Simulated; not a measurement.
Base system: PbTiO₃ in the cubic perovskite structure (space group Pm-3m, No. 221; a = 3.9355 Å).

Calculations: r2SCAN, PAW, 500 eV (scalar-relativistic without spin-orbit coupling), earlier PAW set.

Base values:

The shortest interatomic distance is 1.968 Å and the valley order is Γ 1.93 eV.

One thing is altered: a hydrostatic pressure of 4.2 GPa.

Task: How does this affect the shortest interatomic distance?

Result: The shortest interatomic distance drops by 0.014 Å (1.968 Å → 1.954 Å).

Task: What happens to the valley order?

Result: The valley order (the lowest conduction-band minima on the path, energy above the VBM, named in the base's zone) becomes Γ 1.90 eV; a point along ⟨100⟩, about 0.1 Å⁻¹ from Γ 1.90 eV; X along ⟨100⟩ 1.91 eV (base: Γ 1.93 eV).

With Pb present, leaving out spin-orbit coupling can change the band edges. The levels and masses belong to the bands next to the band gap. Load acts through the strain it causes; cell and atoms are relaxed under it. Whether these cells are dynamically stable was not tested. All final runs are without spin polarisation. Many cubic perovskites are stable only at high temperature; tilts and polar distortions were not tested. This is not the structure that PbTiO3 has at room temperature and ambient pressure.
